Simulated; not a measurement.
Base system: BaH₂ (space group P-3m1, No. 164; a = 4.089 Å, c = 3.502 Å). Axes: x lies along a and z along c of the hexagonal cell.

Calculations: DFT with r2SCAN+rVV10, PAW potentials and a 500 eV plane-wave cutoff, scalar-relativistic without spin-orbit coupling.

For the base:

- Width of the top valence band: 2.83 eV
- Band gap: 1.15 eV

It is then changed as follows: tensile biaxial strain of 4.56 % in the plane normal to [001], as in epitaxy on a mismatched substrate; the out-of-plane cell vector and the atoms relax.

Q: How does this affect the width of the top valence band, energy relative to the base and band gap?

A: The width of the top valence band falls by 0.74 eV to 2.08 eV; the energy goes up by 15 meV/atom; the band gap rises by 0.34 eV (1.15 eV → 1.49 eV).

Relaxations can't break the symmetry they start with, and stability was not tested. The base is a generated model structure; BaH2 need not exist in this form.
